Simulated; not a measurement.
Base system: MgO in the wurtzite structure (space group P6_3mc, No. 186; a = 3.303 Å, c = 5.021 Å; a cell from a computed database, its experimental status unchecked). Axes: x lies along a and z along c of the hexagonal cell.

Modification: tensile biaxial strain of 3.18 % in the plane normal to [001], as in epitaxy on a mismatched substrate; the out-of-plane cell vector and the atoms relax. In this relaxation the crystal leaves the wurtzite structure for the flat-layered hexagonal one (P6_3/mmc, No. 194; a = 3.408 Å, c = 4.258 Å), where Mg and O are five-coordinate. All results below are for that structure.

Levels (PAW): PBEsol (420 eV, no spin-orbit coupling); r2SCAN (500 eV, spin-orbit coupling left out).

The geometry is relaxed with PBEsol.

| Property | Result |
|---|---|
| PBEsol band gap | 3.41 eV |
| PBEsol electron mass | 0.35 mₑ (at Γ) |
| PBEsol pressure | 5.07 GPa |

### Question
Predict the band gap, electron mass and pressure from r2SCAN.

### Answer
The band gap increases by 0.80 eV (3.41 eV → 4.21 eV); the electron mass goes from 0.35 mₑ (at Γ) to 0.39 mₑ out of plane, 0.37 mₑ in plane (at Γ); the pressure falls by 0.91 GPa (5.07 GPa → 4.16 GPa).

Single points use the geometry relaxed with PBEsol. Their cutoffs differ, which shifts pressures a little. Effective masses come from finite differences of ±0.01 Å⁻¹. No phonon test of stability was made. The strained cell ends below the unstrained wurtzite cell's energy in PBEsol, and its in-plane stress is compressive despite the tensile strain, because it has changed to the layered structure. These values therefore don't show the elastic response of wurtzite MgO. This is not the structure that MgO has at room temperature and ambient pressure.
